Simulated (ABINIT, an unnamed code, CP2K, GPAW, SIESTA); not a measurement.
**One structure in several programs: Na₂S (Fm-3m, 3 atoms in the cell)**

Band-structure calculation.

```
CELL_PARAMETERS angstrom
      0.00000     3.24916     3.24916
      3.24916     0.00000     3.24916
      3.24916     3.24916     0.00000
ATOMIC_POSITIONS crystal
  Na 0.25000 0.25000 0.25000
  Na 0.75000 0.75000 0.75000
  S  0.00000 0.00000 0.00000
```

Shared settings, as the unnamed code writes them: kpoints.mp_grid.grid = 5 5 5; scf.occupations.method = fixed. Potentials and cutoffs stand in the table.

| code | model | gap along the path (eV) | smallest direct gap (eV) | cutoff |
|---|---|---|---|---|
| unnamed code | PBE, default PAW files | 2.55 | 2.55 | default |
| GPAW | PBE, GPAW PAW datasets PBE (gpaw-data 1.0.1) | 2.56 | 2.56 | 850 eV |
| SIESTA | GGA PBE, numerical atomic orbitals DZP, PseudoDojo PBE standard norm-conserving potentials (rewritten from UPF to PSML) | 2.58 | 2.58 | grid 400 Ry |
| CP2K | PBE, GPW, DZVP-MOLOPT-SR-GTH basis, GTH-PBE potentials (GTH_POTENTIALS) | 2.49 | 2.49 | grid 950 Ry |
| ABINIT | PBE, norm-conserving pseudopotentials (PseudoDojo nc-sr-05 PBE standard) | 2.55 | 2.55 | 44 Ha |

The spread over the programs that give each value: gap along the path within 0.09 eV; smallest direct gap within 0.09 eV.

SIESTA and CP2K use small atom-centred bases, whose incompleteness enters pressures, forces and empty levels differently from a plane-wave cutoff.

The starting cell comes from a database of computed structures (which also holds hypothetical and non-ambient phases and stackings), without a prior relaxation at this level.

Left out of this page: Quantum ESPRESSO, Elk and FLEUR (not drawn, or without a comparable value).

Keys are those of the unnamed code.
